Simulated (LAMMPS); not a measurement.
Simulation of 160 Zn and 160 S atoms arriving one at a time, 3 ps apart with 0.2 eV each, on 1162 Å² of the (001) face of ZnSe (zinc blende) held at 360 K.

All values are model results, not measurements: classical MD, pair style sw, file CdTeZnSeHgS0.sw (LAMMPS).

### Question
Predict the crystalline share of the atoms inside the film.

### Answer
crystalline share of the atoms inside the film: 0.87.

Caution: growth rates of MD are many orders above those of real deposition. Caution: the face is polar, and the species on top of the substrate isn't recorded.
